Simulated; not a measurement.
**BaS: biaxial strain −2.50 %, plane normal [001], relaxed out of plane**

Start from BaS in the rock salt structure (space group Fm-3m, No. 225; a = 6.429 Å). Axes: x, y, z lie along the cube axes.

It is then changed as follows: compressive biaxial strain of 2.50 % in the plane normal to [001], as in epitaxy on a mismatched substrate; the out-of-plane cell vector and the atoms relax.

Computed with PBE, spin-orbit coupling left out. Settings: 9×9×9 k-points, 0.05 eV Fermi–Dirac smearing.

The space group becomes I4/mmm (No. 139) (base: Fm-3m (No. 225)) and the shortest interatomic distance falls by 0.080 Å (3.214 Å → 3.134 Å). The energy increases by 14 meV/atom and the pressure (mean of the normal stresses, compression positive) rises by 2.00 GPa, from -0.01 GPa to 1.99 GPa. The band gap drops by 0.10 eV, from 2.23 eV to 2.13 eV and the gap character is indirect, Γ → X. The smallest direct gap decreases by 0.14 eV (2.35 eV → 2.21 eV) and the valence-band top at Γ (three highest levels, from the VBM) becomes 0.00, 0.00, -0.11 eV (base: 0.00, 0.00, 0.00 eV). The valley order (the lowest conduction-band minima on the path, energy above the VBM, named in the base's zone) changes from X along ⟨100⟩ 2.23 eV; Γ 3.59 eV to X along [100] 2.13 eV; X along [001] 2.15 eV; Γ 3.69 eV and the out-of-plane strain is +1.02 %. The ratio −ε⊥/ε∥ amounts to 0.41.

No phonon test of stability was made. Labels are those of the standard path for the cell's own space group.
